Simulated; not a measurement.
InP (I-4m2), r2SCAN with spin-orbit coupling, rigid bands run with an electronic-structure code: Condition of this run: biaxial stress in (001) of -1 GPa (compression positive) (the target of the relaxation). band gap 0.97 eV, N_c = 5.95e17 cm⁻³ and N_v = 7.48e18 cm⁻³ at 300 K, conductivity masses along z (a = (0.00, 2.97, 2.90) Å; b = (2.97, 0.00, 2.90) Å; c = (2.97, 2.97, 0.00) Å) of 0.0828 mₑ (electrons) and 0.325 mₑ (holes). Take k_BT = 0.02585 eV.

Q: A film of it is 5 nm thick, with its normal along the direction named. Estimate the confinement energies in an infinite well.

A: ħ²π²/(2m t²) = 0.376 eV·nm²/(m/mₑ × t²) gives 182 meV for electrons and 46.3 meV for holes, so the gap would widen to about 1.20 eV. Finite barriers and nonparabolic bands lower this, and the strain splits the valence bands, so the lowest hole level depends on each band's own edge and its mass along the normal, not on this average.

Q: Find the intrinsic carrier density and the intrinsic Fermi level.

A: n_i = √(N_c N_v) exp(−E_g/2k_BT) = 2.11e18 × exp(−18.76) = 1.5e10 cm⁻³. The level lies (k_BT/2) ln(N_v/N_c) = 33 meV from mid-gap (positive towards the conduction band). Each 0.1 eV added to the gap lowers n_i by a factor of 6.9.

Q: What thermal injection velocity √(2k_BT/πm) limits a ballistic channel along the direction named?

A: 1.87e7 cm/s for electrons and 9.44e6 cm/s for holes, a ratio of √(m_h/m_e) = 1.98, for dilute carriers.

Rigid, parabolic bands with the computed gap; masses take one relaxation time for all states. Geometry: cell and atoms relaxed with PBEsol.
